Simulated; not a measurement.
**A computed series for ZnS: thickness series**

Base system: ZnS in the zinc blende structure (space group F-43m, No. 216; a = 5.4434 Å). Axes: x, y, z lie along the cube axes.

Free-standing slabs (2 atom(s) a layer) normal to [110] with 15 Å of vacuum; in-plane cell held at bulk.

Level of theory: DFT with PBE, PAW potentials and a 420 eV plane-wave cutoff, spin-orbit coupling left out.

Notes on the quantities. excess energy per area of both faces: slab less bulk energy over the cell's area: twice a surface energy.

```csv
case,gap character,excess energy per area of both faces,band gap,thickness between the outermost nuclei
base,–,–,2.02 eV,–
1 layer,"indirect, U → Γ",–,2.35 eV,–
2 layers,direct at Γ,0.63 J/m²,2.82 eV,2.20 Å
3 layers,direct at Γ,0.90 J/m²,2.43 eV,4.08 Å
4 layers,direct at Γ,0.82 J/m²,2.42 eV,6.06 Å
5 layers,direct at Γ,0.84 J/m²,2.34 eV,7.95 Å
6 layers,direct at Γ,0.83 J/m²,2.30 eV,9.89 Å
7 layers,direct at Γ,0.83 J/m²,2.26 eV,11.80 Å
```

Slab and bulk use different k-meshes, which limits the precision of the excess energy. Whether these cells are dynamically stable was not tested. k-point labels follow each cell's own Brillouin zone.
